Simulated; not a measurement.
This concerns the energy change from cell B to cell A (O put in, 1 I replaced by H, in a slab cell with four atoms a plane). Reaction: cell B + H2O (gas) → cell A + I (Cmce) + 1/2 H2 (gas). A negative value means that the right-hand side lies lower.

Cell A: a slab of PbS (rock salt, Fm-3m) cut along (111), 45 atoms, hexagonal cell of 8.39 Å (61.0 Å²), symmetry P3m1 within 0.02 Å, 17.9 Å thick under 16 Å of vacuum, in-plane vectors held at the crystal's; planes from bottom to top: I4 | Pb4 | S4 | Pb4 | S4 | Pb4 | S4 | Pb4 | S4 | Pb4 | O | HI3, its two faces unlike (dipole correction applied); added, foreign or displaced atoms, above the top plane and below the bottom plane: four times I bound to 3 Pb at 3.20 Å; three times I bound to 3 Pb at 3.22–3.25 Å; OH bound through O to 3 Pb at 2.51 Å; spin state with PBE: run without spin, k-point mesh 3×3×1.
```yaml
crystal:
  lattice:
    - [8.39219, 0.00000, 0.00000]
    - [-4.19610, 7.26785, 0.00000]
    - [0.00000, 0.00000, 34.22301]
  atoms:
    - { symbol: I, position: [0.16669, 0.33337, 0.23606] }
    - { symbol: I, position: [0.16669, 0.83331, 0.23606] }
    - { symbol: I, position: [0.66667, 0.33333, 0.23616] }
    - { symbol: I, position: [0.66663, 0.83331, 0.23606] }
    - { symbol: Pb, position: [0.00000, 0.00000, 0.29706] }
    - { symbol: Pb, position: [0.00031, 0.50015, 0.29720] }
    - { symbol: Pb, position: [0.49985, 0.99969, 0.29720] }
    - { symbol: Pb, position: [0.49985, 0.50015, 0.29720] }
    - { symbol: S, position: [0.33340, 0.16670, 0.34714] }
    - { symbol: S, position: [0.33333, 0.66667, 0.34717] }
    - { symbol: S, position: [0.83330, 0.16670, 0.34714] }
    - { symbol: S, position: [0.83330, 0.66660, 0.34714] }
    - { symbol: Pb, position: [0.16633, 0.33267, 0.39739] }
    - { symbol: Pb, position: [0.16633, 0.83367, 0.39739] }
    - { symbol: Pb, position: [0.66667, 0.33333, 0.39709] }
    - { symbol: Pb, position: [0.66733, 0.83367, 0.39739] }
    - { symbol: S, position: [0.00000, 0.00000, 0.44708] }
    - { symbol: S, position: [0.00015, 0.50007, 0.44712] }
    - { symbol: S, position: [0.49993, 0.99985, 0.44712] }
    - { symbol: S, position: [0.49993, 0.50007, 0.44712] }
    - { symbol: Pb, position: [0.33472, 0.16736, 0.49745] }
    - { symbol: Pb, position: [0.33333, 0.66667, 0.49682] }
    - { symbol: Pb, position: [0.83264, 0.16736, 0.49745] }
    - { symbol: Pb, position: [0.83264, 0.66528, 0.49745] }
    - { symbol: S, position: [0.16657, 0.33313, 0.54714] }
    - { symbol: S, position: [0.16657, 0.83343, 0.54714] }
    - { symbol: S, position: [0.66667, 0.33333, 0.54726] }
    - { symbol: S, position: [0.66687, 0.83343, 0.54714] }
    - { symbol: Pb, position: [0.00000, 0.00000, 0.59614] }
    - { symbol: Pb, position: [0.00303, 0.50152, 0.59774] }
    - { symbol: Pb, position: [0.49848, 0.99697, 0.59774] }
    - { symbol: Pb, position: [0.49848, 0.50152, 0.59774] }
    - { symbol: S, position: [0.33415, 0.16708, 0.64702] }
    - { symbol: S, position: [0.33333, 0.66667, 0.64759] }
    - { symbol: S, position: [0.83292, 0.16708, 0.64702] }
    - { symbol: S, position: [0.83292, 0.66585, 0.64702] }
    - { symbol: Pb, position: [0.16093, 0.32186, 0.69798] }
    - { symbol: Pb, position: [0.16093, 0.83907, 0.69798] }
    - { symbol: Pb, position: [0.66667, 0.33333, 0.69715] }
    - { symbol: Pb, position: [0.67814, 0.83907, 0.69798] }
    - { symbol: I, position: [0.99764, 0.49882, 0.75951] }
    - { symbol: I, position: [0.50118, 0.00236, 0.75951] }
    - { symbol: I, position: [0.50118, 0.49882, 0.75951] }
    - { symbol: O, position: [0.00000, 0.00000, 0.72485] }
    - { symbol: H, position: [0.00000, 0.00000, 0.75332] }
```

Cell B: a slab of PbS (rock salt, Fm-3m) cut along (111), 44 atoms, hexagonal cell of 8.39 Å (61.0 Å²), symmetry P-3m1 within 0.02 Å, 17.9 Å thick under 16 Å of vacuum, in-plane vectors held at the crystal's; planes from bottom to top: I4 | Pb4 | S4 | Pb4 | S4 | Pb4 | S4 | Pb4 | S4 | Pb4 | I4; added, foreign or displaced atoms, above the top plane and below the bottom plane: eight times I bound to 3 Pb at 3.20 Å; spin state with PBE: run without spin, k-point mesh 3×3×1.
```yaml
crystal:
  lattice:
    - [8.39219, 0.00000, 0.00000]
    - [-4.19610, 7.26785, 0.00000]
    - [0.00000, 0.00000, 34.00307]
  atoms:
    - { symbol: I, position: [0.16667, 0.33333, 0.23732] }
    - { symbol: I, position: [0.16667, 0.83333, 0.23732] }
    - { symbol: I, position: [0.66667, 0.33333, 0.23732] }
    - { symbol: I, position: [0.66667, 0.83333, 0.23732] }
    - { symbol: Pb, position: [0.00000, 0.00000, 0.29879] }
    - { symbol: Pb, position: [0.00000, 0.50000, 0.29879] }
    - { symbol: Pb, position: [0.50000, 0.00000, 0.29879] }
    - { symbol: Pb, position: [0.50000, 0.50000, 0.29879] }
    - { symbol: S, position: [0.33333, 0.16667, 0.34910] }
    - { symbol: S, position: [0.33333, 0.66667, 0.34910] }
    - { symbol: S, position: [0.83333, 0.16667, 0.34910] }
    - { symbol: S, position: [0.83333, 0.66667, 0.34910] }
    - { symbol: Pb, position: [0.16667, 0.33333, 0.39950] }
    - { symbol: Pb, position: [0.16667, 0.83333, 0.39950] }
    - { symbol: Pb, position: [0.66667, 0.33333, 0.39950] }
    - { symbol: Pb, position: [0.66667, 0.83333, 0.39950] }
    - { symbol: S, position: [0.00000, 0.00000, 0.44968] }
    - { symbol: S, position: [0.00000, 0.50000, 0.44968] }
    - { symbol: S, position: [0.50000, 0.00000, 0.44968] }
    - { symbol: S, position: [0.50000, 0.50000, 0.44968] }
    - { symbol: Pb, position: [0.33333, 0.16667, 0.50000] }
    - { symbol: Pb, position: [0.33333, 0.66667, 0.50000] }
    - { symbol: Pb, position: [0.83333, 0.16667, 0.50000] }
    - { symbol: Pb, position: [0.83333, 0.66667, 0.50000] }
    - { symbol: S, position: [0.16667, 0.33333, 0.55032] }
    - { symbol: S, position: [0.16667, 0.83333, 0.55032] }
    - { symbol: S, position: [0.66667, 0.33333, 0.55032] }
    - { symbol: S, position: [0.66667, 0.83333, 0.55032] }
    - { symbol: Pb, position: [0.00000, 0.00000, 0.60050] }
    - { symbol: Pb, position: [0.00000, 0.50000, 0.60050] }
    - { symbol: Pb, position: [0.50000, 0.00000, 0.60050] }
    - { symbol: Pb, position: [0.50000, 0.50000, 0.60050] }
    - { symbol: S, position: [0.33333, 0.16667, 0.65090] }
    - { symbol: S, position: [0.33333, 0.66667, 0.65090] }
    - { symbol: S, position: [0.83333, 0.16667, 0.65090] }
    - { symbol: S, position: [0.83333, 0.66667, 0.65090] }
    - { symbol: Pb, position: [0.16667, 0.33333, 0.70121] }
    - { symbol: Pb, position: [0.16667, 0.83333, 0.70121] }
    - { symbol: Pb, position: [0.66667, 0.33333, 0.70121] }
    - { symbol: Pb, position: [0.66667, 0.83333, 0.70121] }
    - { symbol: I, position: [0.00000, 0.00000, 0.76268] }
    - { symbol: I, position: [0.00000, 0.50000, 0.76268] }
    - { symbol: I, position: [0.50000, 0.00000, 0.76268] }
    - { symbol: I, position: [0.50000, 0.50000, 0.76268] }
```

Reference: I (Cmce), 4 atoms in the cell, k-point mesh 10×10×4 on the run's own vectors. Conventional cell: a = 7.348 Å, b = 4.486 Å, c = 9.650 Å, α = β = γ = 90.00°.

Reference: an isolated H2 molecule (singlet) in a box of 11 × 11 × 13 Å.

Reference: an isolated H2O molecule (singlet) in a box of 11 × 13 × 13 Å.

Plane-wave PAW calculations with the program, its default PAW set, cutoff 420 eV, 500 eV for r2SCAN. The structures are at rest with PBE+D3(BJ), within the held lattices; other levels are single points on them. HSE06 runs on coarser k-point meshes, mended by the PBE difference between the two meshes. Neutral cells; Fermi-Dirac smearing of at most 0.05 eV in the solids, energies taken to zero width. The lattices are those relaxed with PBE+D3(BJ), so at other levels the solids can be strained, which adds to the spread. Larger cells are relaxed from a start prepared with the learned potential CHGNet, on a coarser mesh till forces fall under 0.03 eV/Å, which some starts already meet. A dispersion term (D3(BJ), or D4 for r2SCAN) was computed beside these levels and is taken off wherever the name lacks it. Static lattices, no vibrational contributions. The structures are the rest points that the relaxations reached, not proven lowest. The runs are scalar-relativistic, without spin-orbit coupling. No correction for cell size. Cell A has symmetry P3m1 within 0.02 Å and got no random move, so less symmetric positions, which may lie lower, weren't tried. Cell B has symmetry P-3m1 within 0.02 Å and got no random move, so less symmetric positions, which may lie lower, weren't tried.

Problem. Predict the value from PBE.

Solution. 0.71 eV, for cell B + H2O (gas) → cell A + I (Cmce) + 1/2 H2 (gas).

Problem. List the value at the remaining levels and say how far they part.

Solution. 
| Functional | value (eV) | less PBE |
|---|---|---|
| PBE+D3(BJ) | 0.72 | 0.01 |
| r2SCAN | 0.72 | 0.01 |
| r2SCAN+D4 | 0.69 | -0.02 |
| HSE06 | 0.98 | 0.27 |

The levels shown span 0.29 eV, from r2SCAN+D4 (0.69) to HSE06 (0.98).
